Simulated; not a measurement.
Consider a (001) superlattice of 4 unit cells of PbTiO3 and 4 of SrVO3 (both in the cubic perovskite type), in-plane lattice that of SrTiO3; the cell holds Pb4O24Ti4Sr4V4 (PbTiO3 held in this type, which need not be the stable form; untilted, as the cell's symmetry holds it, where a distortion can lie lower; P4mm before and after relaxation, as the stacking has two unlike interfaces, TiO2–SrO and VO2–PbO). SrVO3 is a metal, and barriers are from its Fermi level to the edges of the other layer.

Computed with PBE (plane waves to 420 eV, PAW). Spin–orbit coupling is left out; the runs are not spin-polarised; with elements this heavy it can move edges by tenths of an eV. Its k-point mesh 9×9×2, Fermi–Dirac width 0.05 eV.

Question: Predict its period and band alignment.

Answer: 
- period: 31.21 Å
- in-plane lattice vector: 3.936 Å
- strain of bulk PbTiO3 held on this lattice, in plane and along the normal: -0.76 %, then +0.65 %
- strain of bulk SrVO3 held on this lattice, in plane and along the normal: +2.03 %, then -1.38 %
- hole barrier (PBE): 1.38 eV
- electron barrier (PBE): 0.23 eV
